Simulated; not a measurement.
Consider a (110) superlattice of 7 layers of HgTe and 7 of AgI (both in the zinc blende type), in-plane lattice that of InSb; the cell holds Hg7Te7Ag7I7 (AgI held in this type, which need not be the stable form); the substrate's cell, relaxed on its own mesh, departs from cubic by 0.3 %. Offsets are the edge of AgI less that of HgTe.

Values marked by level come from PBE (plane waves to 420 eV, PAW); HSE06 (plane waves to 420 eV, PAW); HSE06 with spin-orbit coupling (plane waves to 420 eV, PAW). Geometries and values that name no level are of the first. Values not marked SOC have no spin–orbit coupling. Its k-point mesh 7×5×1, Fermi–Dirac width 0.01 eV. HSE06 ran on meshes of its own (4×3×1, 4×3×4); its edges and gaps are taken over the mesh and over extra points off it, mostly where PBE has its edges.

**Question.** Predict its period, gap and band alignment.

**Answer.** The period is 32.96 Å, the in-plane lattice vector is 4.696 Å and the PBE gap of the superlattice over the mesh and listed points off it is under 0.05 eV, a closing that PBE's small gaps can cause. The HSE06 gap of the superlattice over the mesh and listed points off it is 0.49 eV. The HSE06+SOC gap of the superlattice over the mesh and listed points off it is 0.30 eV and the valence offset with the HSE06 line-up comes out as -0.56 eV.
